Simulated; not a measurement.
Cell and atoms of molten Hf$_{18}$O$_{39}$Al$_{2}$: The frame is taken from the liquid, at a set temperature of 3300 K (mean kinetic temperature of the stretch 3302 K), run with the CHGNet potential and a short-range wall. O atoms were pushed apart under 1.9 Å during the dynamics, to hinder bonds among them. The volume is set by the preparation, not predicted. It is a model cell: composition and starting density were chosen by hand, and all elements were melted together. The stretch lasted under a few ps.

```
Al2Hf18O39
1.0
    9.10442     0.00000     0.00000
    0.00000     9.10442     0.00000
    0.00000     0.00000     9.10442
Hf O Al
18 39 2
Cartesian
  2.89226   7.32690   3.61157
  4.95424   4.46996   6.06582
  2.50139   1.74843   2.20713
  2.37570   6.93400   7.00237
  8.65563   3.96106   7.59387
  8.16514   1.59921   1.37562
  4.90273   7.94304   8.16907
  7.77794   6.62085   5.85342
  1.02900   7.48069   1.02202
  2.52010   2.03411   8.10366
  8.60202   0.28561   7.21521
  3.50884   4.84645   0.43368
  6.14244   2.91887   3.44023
  5.93251   2.18122   8.28868
  0.01384   4.89121   2.44709
  1.67010   4.54438   5.19416
  3.52397   1.77826   5.21993
  6.69601   6.27182   2.57783
  7.06479   8.64906   2.21493
  6.84865   7.68730   7.51416
  4.16234   3.56805   8.45261
  8.41055   2.02908   7.96490
  4.56851   3.93333   4.11851
  8.59079   6.45459   1.23332
  6.65754   2.96019   5.33095
  8.25134   6.74049   4.04412
  1.35630   1.88982   0.81967
  1.36962   6.89392   5.00602
  3.79155   8.22512   6.50236
  4.98891   1.34430   3.37160
  6.66443   4.25471   7.70611
  1.99065   3.92077   7.36940
  6.68945   0.67606   7.58989
  0.52803   8.84723   2.53887
  5.08777   6.25833   1.45060
  4.35475   1.06250   8.68647
  4.09054   6.14408   8.00633
  6.06162   5.98422   5.21791
  3.74360   3.47037   2.00087
  4.41204   2.52785   6.76380
  6.23426   2.41121   1.03763
  2.03371   5.81342   8.67861
  1.85144   1.22194   6.42842
  4.64042   7.22495   3.70920
  7.38551   4.43604   2.83911
  8.93591   4.06750   5.36880
  1.91405   5.85810   2.51955
  9.04330   4.10670   0.78067
  8.26227   8.85275   5.34898
  1.44474   8.33405   7.90386
  8.61480   5.80699   7.36441
  3.29101   5.69471   5.62306
  2.46416   2.92207   4.40365
  3.09817   8.12901   1.55797
  8.44988   9.06988   0.15945
  2.66067   0.37089   3.82510
  7.93510   1.66404   3.04498
  5.00148   8.27080   2.24219
  8.19565   8.66061   3.67254
```

All values below come from PBE, scalar-relativistic without spin-orbit coupling (plane waves to 420 eV, PAW). Sampling: the zone centre alone; Fermi-Dirac width 0.1 eV; no spin polarisation.

### Question
What static pressure (without the ions' kinetic part) does the frame have on this sampling and cutoff?

### Answer
10.40 GPa

### Question
Give the DFT forces beside those of the CHGNet potential, and the mean absolute difference of the components.

### Answer

```json
[
 {"atom": "Hf1", "Fx": "-8.42", "Fy": "2.14", "Fz": "2.14", "Fx CHGNet": "-7.63", "Fy CHGNet": "2.11", "Fz CHGNet": "1.18"},
 {"atom": "Hf2", "Fx": "3.33", "Fy": "0.74", "Fz": "-0.28", "Fx CHGNet": "2.09", "Fy CHGNet": "0.76", "Fz CHGNet": "0.00"},
 {"atom": "Hf3", "Fx": "6.09", "Fy": "-0.03", "Fz": "5.90", "Fx CHGNet": "5.64", "Fy CHGNet": "-0.11", "Fz CHGNet": "5.62"},
 {"atom": "Hf4", "Fx": "-0.86", "Fy": "-1.01", "Fz": "-0.90", "Fx CHGNet": "-0.87", "Fy CHGNet": "-1.20", "Fz CHGNet": "-1.36"},
 {"atom": "Hf5", "Fx": "-0.45", "Fy": "-0.21", "Fz": "0.24", "Fx CHGNet": "-0.19", "Fy CHGNet": "-0.14", "Fz CHGNet": "0.19"},
 {"atom": "Hf6", "Fx": "1.94", "Fy": "-1.69", "Fz": "-11.69", "Fx CHGNet": "1.79", "Fy CHGNet": "-1.22", "Fz CHGNet": "-11.19"},
 {"atom": "Hf7", "Fx": "3.37", "Fy": "1.84", "Fz": "-3.05", "Fx CHGNet": "2.69", "Fy CHGNet": "1.60", "Fz CHGNet": "-2.33"},
 {"atom": "Hf8", "Fx": "-2.32", "Fy": "1.19", "Fz": "3.91", "Fx CHGNet": "-1.82", "Fy CHGNet": "1.25", "Fz CHGNet": "3.79"},
 {"atom": "Hf9", "Fx": "1.07", "Fy": "4.17", "Fz": "-3.27", "Fx CHGNet": "1.11", "Fy CHGNet": "3.71", "Fz CHGNet": "-2.21"},
 {"atom": "Hf10", "Fx": "1.02", "Fy": "0.45", "Fz": "-1.41", "Fx CHGNet": "1.55", "Fy CHGNet": "0.55", "Fz CHGNet": "-1.12"},
 {"atom": "Hf11", "Fx": "0.82", "Fy": "-1.34", "Fz": "2.55", "Fx CHGNet": "1.30", "Fy CHGNet": "-1.68", "Fz CHGNet": "2.84"},
 {"atom": "Hf12", "Fx": "0.27", "Fy": "2.80", "Fz": "3.54", "Fx CHGNet": "0.27", "Fy CHGNet": "2.56", "Fz CHGNet": "3.42"},
 {"atom": "Hf13", "Fx": "-1.50", "Fy": "-1.25", "Fz": "2.06", "Fx CHGNet": "-1.19", "Fy CHGNet": "-1.29", "Fz CHGNet": "1.25"},
 {"atom": "Hf14", "Fx": "-0.65", "Fy": "5.10", "Fz": "-2.16", "Fx CHGNet": "-0.80", "Fy CHGNet": "5.02", "Fz CHGNet": "-1.89"},
 {"atom": "Hf15", "Fx": "5.68", "Fy": "0.88", "Fz": "-1.43", "Fx CHGNet": "5.74", "Fy CHGNet": "0.75", "Fz CHGNet": "-1.17"},
 {"atom": "Hf16", "Fx": "0.98", "Fy": "0.23", "Fz": "1.42", "Fx CHGNet": "0.67", "Fy CHGNet": "0.30", "Fz CHGNet": "0.89"},
 {"atom": "Hf17", "Fx": "2.99", "Fy": "-7.45", "Fz": "-0.69", "Fx CHGNet": "3.00", "Fy CHGNet": "-7.06", "Fz CHGNet": "-0.53"},
 {"atom": "Hf18", "Fx": "-0.75", "Fy": "1.53", "Fz": "1.24", "Fx CHGNet": "-0.49", "Fy CHGNet": "1.62", "Fz CHGNet": "0.95"},
 {"atom": "O19", "Fx": "-4.28", "Fy": "-3.30", "Fz": "1.04", "Fx CHGNet": "-3.72", "Fy CHGNet": "-3.12", "Fz CHGNet": "1.55"},
 {"atom": "O20", "Fx": "-1.33", "Fy": "-2.61", "Fz": "-0.66", "Fx CHGNet": "-2.10", "Fy CHGNet": "-1.64", "Fz CHGNet": "-0.51"},
 {"atom": "O21", "Fx": "0.21", "Fy": "-0.46", "Fz": "1.29", "Fx CHGNet": "0.13", "Fy CHGNet": "-0.87", "Fz CHGNet": "0.93"},
 {"atom": "O22", "Fx": "1.34", "Fy": "2.44", "Fz": "0.79", "Fx CHGNet": "1.35", "Fy CHGNet": "2.87", "Fz CHGNet": "0.28"},
 {"atom": "O23", "Fx": "0.73", "Fy": "0.81", "Fz": "2.28", "Fx CHGNet": "0.92", "Fy CHGNet": "0.52", "Fz CHGNet": "2.56"},
 {"atom": "O24", "Fx": "-3.48", "Fy": "-1.73", "Fz": "2.44", "Fx CHGNet": "-3.08", "Fy CHGNet": "-0.99", "Fz CHGNet": "2.24"},
 {"atom": "O25", "Fx": "-1.28", "Fy": "0.12", "Fz": "-0.57", "Fx CHGNet": "-1.53", "Fy CHGNet": "0.13", "Fz CHGNet": "-0.45"},
 {"atom": "O26", "Fx": "-0.17", "Fy": "0.44", "Fz": "-6.66", "Fx CHGNet": "-0.25", "Fy CHGNet": "0.18", "Fz CHGNet": "-6.46"},
 {"atom": "O27", "Fx": "-1.85", "Fy": "0.07", "Fz": "-3.20", "Fx CHGNet": "-1.83", "Fy CHGNet": "-0.04", "Fz CHGNet": "-3.54"},
 {"atom": "O28", "Fx": "0.10", "Fy": "-1.02", "Fz": "1.79", "Fx CHGNet": "0.56", "Fy CHGNet": "-1.09", "Fz CHGNet": "1.88"},
 {"atom": "O29", "Fx": "1.74", "Fy": "0.95", "Fz": "1.25", "Fx CHGNet": "2.03", "Fy CHGNet": "1.18", "Fz CHGNet": "1.18"},
 {"atom": "O30", "Fx": "-1.58", "Fy": "-2.56", "Fz": "-0.09", "Fx CHGNet": "-1.21", "Fy CHGNet": "-2.41", "Fz CHGNet": "0.44"},
 {"atom": "O31", "Fx": "-0.88", "Fy": "-1.40", "Fz": "-0.38", "Fx CHGNet": "-0.95", "Fy CHGNet": "-1.47", "Fz CHGNet": "-0.34"},
 {"atom": "O32", "Fx": "-2.17", "Fy": "-1.49", "Fz": "-2.44", "Fx CHGNet": "-2.22", "Fy CHGNet": "-1.96", "Fz CHGNet": "-2.29"},
 {"atom": "O33", "Fx": "-1.76", "Fy": "-1.66", "Fz": "-1.75", "Fx CHGNet": "-1.60", "Fy CHGNet": "-2.32", "Fz CHGNet": "-2.12"},
 {"atom": "O34", "Fx": "0.36", "Fy": "-0.88", "Fz": "-0.25", "Fx CHGNet": "0.49", "Fy CHGNet": "-1.13", "Fz CHGNet": "-0.29"},
 {"atom": "O35", "Fx": "0.76", "Fy": "0.93", "Fz": "-0.98", "Fx CHGNet": "0.75", "Fy CHGNet": "0.51", "Fz CHGNet": "-0.85"},
 {"atom": "O36", "Fx": "-3.25", "Fy": "-3.42", "Fz": "1.62", "Fx CHGNet": "-3.30", "Fy CHGNet": "-3.53", "Fz CHGNet": "1.00"},
 {"atom": "O37", "Fx": "3.15", "Fy": "1.51", "Fz": "-0.62", "Fx CHGNet": "3.42", "Fy CHGNet": "1.39", "Fz CHGNet": "-0.49"},
 {"atom": "O38", "Fx": "0.38", "Fy": "-1.03", "Fz": "0.17", "Fx CHGNet": "0.59", "Fy CHGNet": "-1.26", "Fz CHGNet": "0.42"},
 {"atom": "O39", "Fx": "-3.18", "Fy": "-1.91", "Fz": "-1.71", "Fx CHGNet": "-2.92", "Fy CHGNet": "-1.79", "Fz CHGNet": "-1.62"},
 {"atom": "O40", "Fx": "-0.12", "Fy": "-1.75", "Fz": "-3.37", "Fx CHGNet": "-0.07", "Fy CHGNet": "-0.86", "Fz CHGNet": "-3.35"},
 {"atom": "O41", "Fx": "2.88", "Fy": "-0.32", "Fz": "2.93", "Fx CHGNet": "3.11", "Fy CHGNet": "-0.26", "Fz CHGNet": "2.80"},
 {"atom": "O42", "Fx": "-3.32", "Fy": "1.76", "Fz": "3.10", "Fx CHGNet": "-3.00", "Fy CHGNet": "2.01", "Fz CHGNet": "3.00"},
 {"atom": "O43", "Fx": "0.89", "Fy": "1.07", "Fz": "0.76", "Fx CHGNet": "0.52", "Fy CHGNet": "1.37", "Fz CHGNet": "1.01"},
 {"atom": "O44", "Fx": "7.35", "Fy": "1.03", "Fz": "-1.18", "Fx CHGNet": "6.69", "Fy CHGNet": "1.01", "Fz CHGNet": "-1.05"},
 {"atom": "O45", "Fx": "-3.73", "Fy": "0.62", "Fz": "0.21", "Fx CHGNet": "-4.04", "Fy CHGNet": "0.09", "Fz CHGNet": "0.62"},
 {"atom": "O46", "Fx": "0.23", "Fy": "0.91", "Fz": "0.16", "Fx CHGNet": "0.41", "Fy CHGNet": "0.80", "Fz CHGNet": "0.75"},
 {"atom": "O47", "Fx": "-0.69", "Fy": "-0.29", "Fz": "-0.42", "Fx CHGNet": "-0.50", "Fy CHGNet": "0.15", "Fz CHGNet": "-0.73"},
 {"atom": "O48", "Fx": "0.03", "Fy": "-2.81", "Fz": "-1.21", "Fx CHGNet": "-0.14", "Fy CHGNet": "-2.93", "Fz CHGNet": "-1.66"},
 {"atom": "O49", "Fx": "-0.64", "Fy": "-0.82", "Fz": "0.41", "Fx CHGNet": "-0.63", "Fy CHGNet": "-0.41", "Fz CHGNet": "0.48"},
 {"atom": "O50", "Fx": "-2.20", "Fy": "1.36", "Fz": "2.36", "Fx CHGNet": "-2.48", "Fy CHGNet": "1.30", "Fz CHGNet": "2.53"},
 {"atom": "O51", "Fx": "2.46", "Fy": "2.91", "Fz": "0.27", "Fx CHGNet": "2.51", "Fy CHGNet": "2.59", "Fz CHGNet": "-0.26"},
 {"atom": "O52", "Fx": "1.16", "Fy": "-1.76", "Fz": "-0.77", "Fx CHGNet": "0.99", "Fy CHGNet": "-1.80", "Fz CHGNet": "-0.80"},
 {"atom": "O53", "Fx": "-5.31", "Fy": "3.56", "Fz": "-4.15", "Fx CHGNet": "-5.15", "Fy CHGNet": "3.62", "Fz CHGNet": "-3.34"},
 {"atom": "O54", "Fx": "1.66", "Fy": "0.65", "Fz": "0.16", "Fx CHGNet": "1.03", "Fy CHGNet": "0.73", "Fz CHGNet": "0.33"},
 {"atom": "O55", "Fx": "1.65", "Fy": "-1.34", "Fz": "1.00", "Fx CHGNet": "1.63", "Fy CHGNet": "-1.01", "Fz CHGNet": "0.71"},
 {"atom": "O56", "Fx": "0.49", "Fy": "-0.77", "Fz": "-0.20", "Fx CHGNet": "0.37", "Fy CHGNet": "-0.31", "Fz CHGNet": "-0.27"},
 {"atom": "O57", "Fx": "-0.31", "Fy": "0.60", "Fz": "10.02", "Fx CHGNet": "-0.63", "Fy CHGNet": "0.77", "Fz CHGNet": "10.18"},
 {"atom": "Al58", "Fx": "-0.53", "Fy": "2.66", "Fz": "0.67", "Fx CHGNet": "-0.51", "Fy CHGNet": "1.82", "Fz CHGNet": "0.09"},
 {"atom": "Al59", "Fx": "1.89", "Fy": "0.84", "Fz": "-2.23", "Fx CHGNet": "1.50", "Fy CHGNet": "0.63", "Fz CHGNet": "-2.91"}
]
```
(forces in eV/Å)
Mean absolute difference 0.278 eV/Å against an r.m.s. DFT component of 2.56 eV/Å.
